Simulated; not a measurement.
# PbSe: response to strain

Base system: PbSe in the rock salt structure (space group Fm-3m, No. 225; a = 6.1016 Å). Axes: x, y, z lie along the cube axes.

Strains are applied to the cell and any free atomic positions relax; under biaxial strain the out-of-plane vector relaxes too.

Computed with an electronic-structure code, PBEsol, PAW, cutoff 420 eV, no SOC.

Notes on the quantities. pressure: mean of the normal stresses, compression positive.

```tsv
variant	band gap	space group	pressure	shortest interatomic distance
base	0.17 eV	Fm-3m (No. 225)	0.0 GPa	3.051 Å
biaxial strain −2.28 %, plane normal [001], relaxed out of plane	zero	I4/mmm (No. 139)	2.6 GPa	___
biaxial strain −3.38 %, plane normal [111], relaxed out of plane	zero	R-3m (No. 166)	___	3.021 Å
isotropic strain +1.63 %	0.32 eV	Fm-3m (No. 225)	-2.33 GPa	3.101 Å
tensor shear ε_yz = +3.96 %	zero	Immm (No. 71)	0.0 GPa	3.051 Å
```

Task: Some entries are withheld; estimate them.

Result: 
- biaxial strain −2.28 %, plane normal [001], relaxed out of plane, shortest interatomic distance: 2.981 Å
- biaxial strain −3.38 %, plane normal [111], relaxed out of plane, pressure: 1.7 GPa

The mesh was chosen for an insulator and is coarse for the gapless case. With Pb present, leaving out spin-orbit coupling can change the band edges. Whether these cells are dynamically stable was not tested. All final runs are without spin polarisation. Gaps under 0.05 eV, about the width of the smearing, are given as zero. The zero or small gap of PbSe can change with the level of theory.
